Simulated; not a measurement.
ZnTe (I-4m2), PBEsol with spin-orbit coupling, rigid bands: Condition of this run: uniaxial stress zz = -2 GPa (compression positive) (the target of the relaxation). band gap 0.79 eV, N_c = 5.51e17 cm⁻³ and N_v = 3.34e18 cm⁻³ at 300 K, conductivity masses along x (a = (0.00, 2.99, 3.16) Å; b = (2.99, 0.00, 3.16) Å; c = (2.99, 2.99, 0.00) Å) of 0.0805 mₑ (electrons) and 0.250 mₑ (holes). Take k_BT = 0.02585 eV.

Question: What thermal injection velocity √(2k_BT/πm) limits a ballistic channel along the direction named?

Answer: 1.90e7 cm/s for electrons and 1.08e7 cm/s for holes, a ratio of √(m_h/m_e) = 1.76, for dilute carriers.

Question: Find the intrinsic carrier density and the intrinsic Fermi level.

Answer: n_i = √(N_c N_v) exp(−E_g/2k_BT) = 1.36e18 × exp(−15.28) = 3.1e11 cm⁻³. The level lies (k_BT/2) ln(N_v/N_c) = 23 meV from mid-gap (positive towards the conduction band). Each 0.1 eV added to the gap lowers n_i by a factor of 6.9.

Rigid, parabolic bands with the computed gap; masses take one relaxation time for all states.
